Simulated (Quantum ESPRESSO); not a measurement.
# Quantum ESPRESSO on a (001) slab of Cr (cut from a hypothetical hcp parent, space group no. 194, not the stable bcc phase; 4 atoms in the cell)

The first run did not converge. Several remedies were tried. Method: DFT, LDA (PZ), without spin polarisation, plane waves, PSlibrary ultrasoft (LDA) pseudopotentials.

The input file:

```fortran
&CONTROL
   calculation = 'scf',
   prefix = 'cr',
   outdir = './out',
   pseudo_dir = './',
   tprnfor = .true.,
   tstress = .true.,
/
&SYSTEM
   ibrav = 4,
   celldm(1) = 4.60386208,
   celldm(3) = 8.4975775990,
   nat = 4,
   ntyp = 1,
   ecutwfc = 55,
   ecutrho = 495,
   occupations = 'smearing',
   smearing = 'gaussian',
   degauss = 0.0073499,
/
&ELECTRONS
   conv_thr = 1.0e-11,
   mixing_beta = 0.3,
/
ATOMIC_SPECIES
Cr    51.9961  Cr.pz-spn-rrkjus_psl.1.0.0.UPF
ATOMIC_POSITIONS {crystal}
Cr    0.33333333    0.66666667    0.33812700
Cr    0.66666667    0.33333333    0.44604200
Cr    0.33333333    0.66666667    0.55395800
Cr    0.66666667    0.33333333    0.66187300
K_POINTS {automatic}
7 7 1  0 0 0
```

Output (repeated stretches shortened):

```
     Self-consistent Calculation

     iteration #  1     ecut=    55.00 Ry     beta= 0.30

     negative rho (up, down):  1.493E-03 0.000E+00

     total energy              =    -698.25268252 Ry
     estimated scf accuracy    <       3.72892367 Ry

     iteration #  2     ecut=    55.00 Ry     beta= 0.30

     negative rho (up, down):  2.340E-01 0.000E+00

     total energy              =    -697.49229395 Ry
     estimated scf accuracy    <     212.54796866 Ry

     iteration #  3     ecut=    55.00 Ry     beta= 0.30

     negative rho (up, down):  1.175E+00 0.000E+00

     total energy              =    -698.98668590 Ry
     estimated scf accuracy    <      98.79483382 Ry

   [... 36 blocks of this kind left out ...]

     iteration # 40     ecut=    55.00 Ry     beta= 0.30

     negative rho (up, down):  1.092E+03 0.000E+00

     total energy              =  342320.28128958 Ry
     estimated scf accuracy    <  634479.65937974 Ry

     iteration # 41     ecut=    55.00 Ry     beta= 0.30

 %%%%%%%%%%%%%%%%%%%%%%%%%%%%%%%%%%%%%%%%%%%%%%%%%%%%%%%%%%%%%%%%%%%%%%%%%%%%%%
     Error in routine c_bands (1):
     too many bands are not converged
 %%%%%%%%%%%%%%%%%%%%%%%%%%%%%%%%%%%%%%%%%%%%%%%%%%%%%%%%%%%%%%%%%%%%%%%%%%%%%%

     stopping ...
```

Problem. Which changes of the SCF settings fix it?

Solution. The answer is not unique. Each of these, tried in a run of its own, converged: (a) mixing_beta: 0.3 → 0.2, with mixing_mode left at its default or set to plain; (b) mixing_ndim: default → 6; (c) smearing: gaussian → fermi-dirac together with degauss: 0.0073499 Ry → 0.0147 Ry.

```
change                                                                  ending  iterations  energy (eV/atom)  net moment (μB/atom)
-------------------------------------------------------------------  ---------  ----------  ----------------  --------------------
mixing_beta: 0.3 → 0.2                                               converged          51        -2380.3784                     –
mixing_beta: 0.3 → 0.5; mixing_mode: default → plain                     error          74                 –                     –
mixing_ndim: default → 6                                             converged          55        -2380.3784                     –
mixing_beta: 0.3 → 0.2; mixing_mode: default → plain                 converged          52        -2380.3784                     –
smearing: gaussian → fermi-dirac; degauss: 0.0073499 Ry → 0.0147 Ry  converged          39        -2380.4780                     –
```

The energies are free energies that include the smearing term, so the row with changed smearing is not comparable with the others.

The starting cell comes from a database of computed structures (which also holds hypothetical and non-ambient phases and stackings), without a prior relaxation at this level. The slab is cut from that crystal, and its faces are unrelaxed. Its lattice was rescaled by up to half a per cent.
